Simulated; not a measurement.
**How the elastic constant C12 of antifluorite Na2S moves with the method**

No measured value is used here.

```json
[
 {"level (code)": "LDA", "value (GPa)": "…", "cell (Å³/atom)": "21.68"},
 {"level (code)": "PBE", "value (GPa)": "15.3", "cell (Å³/atom)": "23.61"},
 {"level (code)": "r²SCAN", "value (GPa)": "17.2", "cell (Å³/atom)": "23.00"}
]
```

Question: Fill in the missing entries.

Answer: 
- LDA, value (GPa): 19.9

Each level is taken at its own relaxed cell. Cutoffs differ between the levels. The program's density-functional and Hartree–Fock values are scalar-relativistic unless marked +SOC, with PAW data made under PBE.
